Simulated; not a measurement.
Starting structure for OH on the 1x1 (0001) surface of corundum (cut with top plane Al), one in a 1x1 cell, started at the site 'top Al'.

Host crystal: corundum, with a band gap (PBE, scalar-relativistic without spin-orbit coupling).

```yaml
crystal:
  lattice:
    - [4.80875, 0.00000, 0.00000]
    - [-2.40438, 4.16450, 0.00000]
    - [0.00000, 0.00000, 27.50000]
  atoms:
    - { symbol: Al, position: [0.66667, 0.33333, 0.37743] }
    - { symbol: O, position: [0.65631, 0.68187, 0.38078] }
    - { symbol: O, position: [0.31813, 0.97443, 0.38078] }
    - { symbol: O, position: [0.02557, 0.34369, 0.38078] }
    - { symbol: Al, position: [0.00000, 0.00000, 0.41229] }
    - { symbol: Al, position: [0.33333, 0.66667, 0.42276] }
    - { symbol: O, position: [0.31288, 0.31024, 0.45957] }
    - { symbol: O, position: [0.99736, 0.68712, 0.45957] }
    - { symbol: O, position: [0.68976, 0.00264, 0.45957] }
    - { symbol: Al, position: [0.66667, 0.33333, 0.49258] }
    - { symbol: Al, position: [0.00000, 0.00000, 0.50742] }
    - { symbol: O, position: [0.97691, 0.33070, 0.54043] }
    - { symbol: O, position: [0.66930, 0.64621, 0.54043] }
    - { symbol: O, position: [0.35379, 0.02309, 0.54043] }
    - { symbol: Al, position: [0.33333, 0.66667, 0.57724] }
    - { symbol: Al, position: [0.66667, 0.33333, 0.58771] }
    - { symbol: O, position: [0.64110, 0.98964, 0.61922] }
    - { symbol: O, position: [0.34854, 0.35890, 0.61922] }
    - { symbol: O, position: [0.01036, 0.65146, 0.61922] }
    - { symbol: Al, position: [0.00000, 0.00000, 0.62257] }
    - { symbol: O, position: [0.00000, 0.00000, 0.69166] }
    - { symbol: H, position: [0.11437, 0.00000, 0.72075] }
```

Method: PBE (plane waves to 420 eV, PAW).

Model: 22-atom slab, 6.7 Å thick at the start under the adsorbate (thin: gaps and levels are the slab's own), 6x6x1 mesh, Fermi-Dirac 0.01 eV, dipole correction, 9 atoms held, the rest relaxed; no symmetry held; spin-polarised, no spin-orbit, no U, no dispersion correction. Held atoms (counted from 1): 1, 2, 3, 4, 5, 6, 7, 8, 9.

Task: Which atoms move most when this structure relaxes, how far, and what energy is gained?

Result: the energy falls by 1.34 eV. The run ends with a moment of 1.0 μB a cell, that of one unpaired electron: OH makes the electron count odd. At the end it is bonded to Al. In PBE it is, or lies within 0.03 eV of, the lowest of the starts that converged. Moves over a fifth of the largest (Å, atoms counted from 1):

```
atom     Δx     Δy     Δz
----  -----  -----  -----
Al20  -0.03  -0.02   0.57
O21   -0.03   0.01   0.42
H22    0.25  -0.04   0.11
O18   -0.06  -0.08  -0.06
```

Path of the relaxation:

```csv
step,E − E_final (eV),largest force component (eV/Å)
1,1.342,2.991
2,0.733,2.904
3,0.193,1.515
4,0.056,1.438
6,0.003,0.295
7,0.001,0.068
8,0.000,0.040
9,0.000,0.011
```
